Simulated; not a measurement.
ZrCl4 (P2/c, No. 13) was calculated with LDA (PAW).

Numerical settings: plane-wave cutoff 500 eV, 8×6×8 k mesh (along the axes of the cell as run), gaussian smearing 0.02 eV, scalar-relativistic PAW data made under PBE.

Computed at the level's own relaxed cell.

### Question
Predict the equilibrium volume per atom and band gap.

### Answer

equilibrium volume per atom: 25.20 Å³/atom
band gap: 3.34 eV (on the SCF k mesh)

Note: the volume lies 9 % below that of the published cell.

Spin–orbit coupling is not included.

The computed numbers hold no vibrational or temperature effects.
